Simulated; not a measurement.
Base system: HfN in the rock salt structure (space group Fm-3m, No. 225; relaxed with 0.1 eV smearing).

```
HfN
1.0
    0.00000     2.27415     2.27415
    2.27415     0.00000     2.27415
    2.27415     2.27415     0.00000
N Hf
1 1
Cartesian
  0.00000   0.00000   0.00000
  2.27415   2.27415   2.27415
```

Cartesian axes are those of the cell as printed.

Level of theory: PBE, PAW, 420 eV (without spin-orbit coupling), earlier PAW set.

Perturbation: the cell is compressed by 1.02 % along z with no lateral relaxation, atoms relaxed at fixed cell.

Problem. Predict the stress tensor and what it implies for the stiffness.

Solution. Stress of the strained cell less that of the base (GPa, compression positive):
```
    1.1     0.0     0.0
    0.0     1.1     0.0
    0.0     0.0     6.2
```

Then −Δσ_ii/ε with ε = -0.0102 gives relaxed-ion elastic constants: C33 ≈ 607 GPa, C13 ≈ 111 GPa and C23 ≈ 111 GPa.

Stability against distortions was not tested. All final runs are without spin polarisation.
